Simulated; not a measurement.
Functionals compared on the (111) surface of fluorite in its 1x1 cell (cut with top plane F, bottom plane F), outermost plane spacing 0.80 Å in the ideal cut, in the program (plane waves, PAW). The structure was relaxed with PBE; the other rows are single points on it, each with its references at the same level. Cutoff 420 eV (500 eV for r2SCAN). Ionisation potential less electron affinity is the bulk band gap; PBE's edges come from a band calculation, the others move with the bulk's levels on the slab's mesh. HSE06 used the coarser mesh 5x5x1.

Set-up: 12 atoms, Ca4F8, 11.1 Å thick at the start; mesh 8x8x1; 0.025 eV smearing; dipole correction on; all atoms relaxed; symmetry of the start imposed; no spin, no spin-orbit, no U. These notes are the PBE run's.

A dash marks a value that is undefined for that row or was read on another mesh.

```json
[
 {"functional": "PBE", "surface energy (J/m²)": "0.37", "ionisation potential (eV)": "8.17", "electron affinity (eV)": "1.03", "gap of the slab on its k-mesh (eV)": "6.66", "highest filled level below the top vacuum level (eV)": "8.06", "rough cost of the single point": "–"},
 {"functional": "LDA", "surface energy (J/m²)": "0.63", "ionisation potential (eV)": "–", "electron affinity (eV)": "–", "gap of the slab on its k-mesh (eV)": "6.57", "highest filled level below the top vacuum level (eV)": "8.41", "rough cost of the single point": "about 30 core-seconds (a rough figure)"},
 {"functional": "PBEsol", "surface energy (J/m²)": "0.46", "ionisation potential (eV)": "8.20", "electron affinity (eV)": "1.24", "gap of the slab on its k-mesh (eV)": "6.67", "highest filled level below the top vacuum level (eV)": "8.08", "rough cost of the single point": "very roughly 30 core-seconds"},
 {"functional": "RPBE", "surface energy (J/m²)": "0.23", "ionisation potential (eV)": "–", "electron affinity (eV)": "–", "gap of the slab on its k-mesh (eV)": "6.61", "highest filled level below the top vacuum level (eV)": "7.92", "rough cost of the single point": "about 29 core-seconds (a rough figure)"},
 {"functional": "r2SCAN", "surface energy (J/m²)": "___", "ionisation potential (eV)": "___", "electron affinity (eV)": "___", "gap of the slab on its k-mesh (eV)": "___", "highest filled level below the top vacuum level (eV)": "___", "rough cost of the single point": "roughly 60 core-seconds"},
 {"functional": "HSE06", "surface energy (J/m²)": "0.43", "ionisation potential (eV)": "9.67", "electron affinity (eV)": "0.47", "gap of the slab on its k-mesh (eV)": "–", "highest filled level below the top vacuum level (eV)": "–", "rough cost of the single point": "very roughly 6 core-minutes"}
]
```

### Question
Some entries are withheld; supply them.

### Answer

- r2SCAN, surface energy (J/m²): 0.52
- r2SCAN, ionisation potential (eV): 8.62
- r2SCAN, electron affinity (eV): 0.82
- r2SCAN, gap of the slab on its k-mesh (eV): 7.49
- r2SCAN, highest filled level below the top vacuum level (eV): 8.49

The program is a quantum-chemistry and plane-wave code.
